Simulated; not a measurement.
A (111) superlattice of 4 double layers of CdSe and 5 of HgTe (both in the zinc blende type), in-plane lattice that of CdSe; the cell holds Cd4Se4Hg5Te5 (CdSe held in this type, which need not be the stable form). The layers are 14.3 Å (CdSe) and 20.3 Å (HgTe) thick, and the averaged potential energy of an electron has a slope of +1.9 MV/cm × e in CdSe.

These are PBE (plane waves to 420 eV, PAW) values and carry that method's errors. Spin–orbit coupling is left out. Its k-point mesh 9×9×1, Fermi–Dirac width 0.01 eV.

Task: What slope does periodicity ask of HgTe, and what drop builds up across CdSe?

Result: The potential must return over a period, so the slope in HgTe is −(+1.9) × 14.3 / 20.3 = -1.3 MV/cm × e if the steps at the two interfaces cancel; the supercell shows -1.0. The drop across CdSe is 0.27 eV.
